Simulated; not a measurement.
## Al2O3: response to strain

Base system: Al$_{2}$O$_{3}$ in the corundum structure (space group R-3c, No. 167; a = 4.809 Å, c = 13.124 Å (hexagonal axes)). Axes: x lies along a and z along c of the hexagonal cell.

Strains are applied to the relaxed cell, with its other strains held at zero, and any free atomic positions relax.

The values are results of DFT with PBE, PAW potentials and a 420 eV plane-wave cutoff, no spin-orbit coupling, not measurements.

Candidates:
(a) uniaxial strain ε_zz = +3.00 %
(b) uniaxial strain ε_zz = +2.25 %
(c) uniaxial strain ε_zz = +1.50 %

Notes on the quantities. energy relative to the base: free energy F.

**Question.** By how many meV/atom does each strain raise the energy above the base?

**Answer.** (a) uniaxial strain ε_zz = +3.00 % (+11 meV/atom), (b) uniaxial strain ε_zz = +2.25 % (+6.1 meV/atom), (c) uniaxial strain ε_zz = +1.50 % (+2.8 meV/atom)

No phonon test of stability was made.
